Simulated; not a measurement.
This input is the reference run, LiCl in the rock salt structure (space group Fm-3m, No. 225), computed with PBE (plane waves to 420 eV, PAW, without spin-orbit coupling):

Input:
```yaml
crystal:
  lattice:
    - [0, 2.575186215, 2.575186215]
    - [2.575186215, 0, 2.575186215]
    - [2.575186215, 2.575186215, 0]
  atoms:
    - { symbol: Li, position: [0, 0, 0] }
    - { symbol: Cl, position: [0.5, 0.5, 0.5] }
basis: { ecutwfc: 420, ecutrho_ratio: 4, xc_grid: 2, fft_grid_basis: typed }
kpoints: { mp_grid: { grid: [11, 11, 11] } }
hamiltonian:
  xc: pbe
  dispersion: none
  pseudopotentials: { kind: paw }
scf: { occupations: { method: fermi_dirac, width: 0.05 }, convergence: { dr2_threshold: 0.0000000002 } }
output: { forces: true, stress: true }
checkpoint: { write: state.ck, write_every: 1000 }
```

### Question
Write the input for this change: a pure shear with ε_xy = ε_yx = 0.0171; the atoms relax in the strained cell.

### Answer
Input:
```yaml
crystal:
  lattice:
    - [0.0440356843, 2.575186215, 2.575186215]
    - [2.575186215, 0.0440356843, 2.575186215]
    - [2.6192218993, 2.6192218993, 0]
  atoms:
    - { symbol: Li, position: [0, 0, 0] }
    - { symbol: Cl, position: [0.5, 0.5, 0.5] }
basis: { ecutwfc: 420, ecutrho_ratio: 4, xc_grid: 2, fft_grid_basis: typed }
kpoints: { mp_grid: { grid: [11, 11, 11] } }
hamiltonian:
  xc: pbe
  dispersion: none
  pseudopotentials: { kind: paw }
scf: { occupations: { method: fermi_dirac, width: 0.05 }, convergence: { dr2_threshold: 0.0000000002 } }
relax: { f_tol: 0.005, max_steps: 50 }
output: { forces: true, stress: true }
checkpoint: { write: state.ck, write_every: 1000 }
```
This is the input that was run.

Stability against distortions was not tested.
